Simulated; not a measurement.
## PbTiO3: element substitutions

Consider PbTiO3 (space group P4mm, No. 99; a = 3.860 Å, c = 4.260 Å).

Each row replaces one element on all its sites; cell and atoms are relaxed.

All numbers come from PBEsol, no spin-orbit coupling.

Candidates:
(a) Pb → Pt
(b) Pb → S
(c) Pb → Ir

For the base:

| Item | Result |
|---|---|
| c/a ratio | 1.104 |

Problem. Order them by c/a ratio, lowest first.

Solution. (c) Pb → Ir (0.952), (a) Pb → Pt (0.962), (b) Pb → S (0.997)

Stability against distortions was not tested. As relaxed here, TiPtO3, TiSO3 and TiIrO3 are hypothetical phases, not in the database extracts checked. No Hubbard U is applied, and correlation can decide whether such a compound is a metal. All final runs are without spin polarisation. An odd electron count without spin: TiIrO3.
